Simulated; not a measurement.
## Step by step: formation energy of MgSe (wurtzite, P6₃mc) from the elements

Subject: the formation energy of MgSe (wurtzite, P6₃mc) from the elements. Reaction: Se (P3₁21) + Mg (hcp) → MgSe (wurtzite). The sign is products less reactants. The value is per atom of the solid.

MgSe (wurtzite, P6₃mc), 4 atoms in the cell; this is a cell whose start was taken from, or built on, an entry of a structure database, and that this text hasn't matched to a measured one. Conventional cell: a = 4.1995 Å, b = 4.1995 Å, c = 6.7727 Å, α = 90.00°, β = 90.00°, γ = 120.00°.

Method: PAW, neutral cells at 0 K with nuclei at rest, on structures from PBE+D3(BJ). The program runs with its PAW set soft_1. Other levels take these structures. The lattices are those relaxed with PBE+D3(BJ), so at other levels the solids can be strained. Space groups of crystals are read within 0.01 Å.

Total energies of the cells in eV, at zero smearing width. They compare only within one column; the weights balance every element.

```
cell             atoms  weight     r2SCAN+D4
---------------  -----  ------  ------------
MgSe (wurtzite)      4    +3/2  -14815.31600
Se (P3₁21)           3      −1  -16434.71646
Mg (hcp)             2    −3/2   -3852.85897
```

r2SCAN+D4: 3/2 × (-14815.31600) − (-16434.71646) − 3/2 × (-3852.85897) = -8.969 eV; dividing by 6 atoms gives -1.49 eV/atom.

What follows from the r2SCAN+D4 value: A formula unit of MgSe has 2 atoms, so it forms with -1.4948 × 2 = -2.990 eV, or -288.5 kJ/mol at 96.485 kJ/mol per eV.
